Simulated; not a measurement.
## By hand: formation energy of PtC (zinc blende, F-43m) from the elements

Consider the formation energy of PtC (zinc blende, F-43m) from the elements. Reaction: C (graphite) + Pt (fcc) → PtC (zinc blende). A negative value means that the right-hand side lies lower. The value is per atom of the solid.

PtC (zinc blende, F-43m), 2 atoms in the cell; this is a structure built by hand that this text hasn't matched to a measured one. Conventional cell: a = 4.684 Å, b = 4.684 Å, c = 4.684 Å, α = 90.00°, β = 90.00°, γ = 90.00°.

Setting: static, neutral cells (PAW) whose structures rest at the PBE+D3(BJ) level. The program runs with its PAW set soft_1. Other levels take these structures. The lattices are those relaxed with PBE+D3(BJ), so at other levels the solids can be strained. A dispersion term (D3(BJ), or D4 for r2SCAN) was computed beside these levels and is taken off wherever the name lacks it. Spin-orbit coupling is left out.

Total energies of the cells in eV, at zero smearing width. They compare only within one column; the weights balance every element.

| cell | atoms | weight | r2SCAN |
|---|---|---|---|
| PtC (zinc blende) | 2 | +4 | -12788.13657 |
| C (graphite) | 4 | −1 | -1006.65673 |
| Pt (fcc) | 1 | −4 | -12538.25300 |

r2SCAN: 4 × (-12788.13657) − (-1006.65673) − 4 × (-12538.25300) = 7.122 eV; dividing by 8 atoms gives 0.89 eV/atom.

What follows from the r2SCAN value: A formula unit of PtC has 2 atoms, so it forms with 0.8903 × 2 = 1.781 eV, or 171.8 kJ/mol at 96.485 kJ/mol per eV.
